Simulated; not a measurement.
Substrate model: Si(100) 2x1 dimer surface, one row of 4 dimers, 5 layers, bottom layer H-capped and fixed, every top atom capped by H; cell 7.7 x 15.3 Å; H removed to leave two bare dimers; about 5 Å thick over its heavy atoms, 24 atoms held; the lower dihydride is canted and the layers over it are shifted sideways by a few tenths of an Å, alike in all states. The numbers are results of PBE-D3(BJ) (plane waves to 420 eV, PAW), not measurements. k mesh 2 x 1 x 1. The slab states were run without spin polarisation. Slab thickness, cell and mesh are as stated and are not converged limits. No zero-point or entropy terms are included.

Step: H2 dissociates at its H-H bond, H on Si and H on Si (intradimer). Start, atoms near the reaction:

| atom | x (Å) | y (Å) | z (Å) |
|---|---|---|---|
| Si(5) | 1.064 | 6.385 | 6.460 |
| Si(7) | 4.699 | 6.388 | 6.374 |
| Si(30) | 1.456 | 8.292 | 7.836 |
| Si(32) | 3.672 | 8.321 | 7.179 |
| Si(34) | 1.058 | 10.167 | 6.425 |
| Si(36) | 4.686 | 10.272 | 6.390 |
| H(a0) | 4.588 | 6.436 | 10.415 |
| H(a1) | 3.894 | 6.410 | 10.126 |

An image on its path:

```
atom    x (Å)   y (Å)  z (Å)
------  -----  ------  -----
Si(5)   1.088   6.331  6.462
Si(7)   4.732   6.400  6.340
Si(30)  1.750   8.297  7.593
Si(32)  4.109   8.328  7.481
Si(34)  1.070  10.220  6.416
Si(36)  4.710  10.264  6.338
H(a0)   4.557   8.302  8.909
H(a1)   1.843   8.315  9.091
```

Question: Which atoms feel the largest forces, and does the image come before the top or after it?

Answer: 
```json
[
 {"atom": "H(a1)", "Fx": "-0.68", "Fy": "-0.01", "Fz (eV/Å)": "0.12"},
 {"atom": "H(a0)", "Fx": "0.13", "Fy": "-0.01", "Fz (eV/Å)": "0.07"},
 {"atom": "Si(30)", "Fx": "0.09", "Fy": "-0.01", "Fz (eV/Å)": "-0.11"}
]
```
The image lies after the top, -1.60 eV over the start.
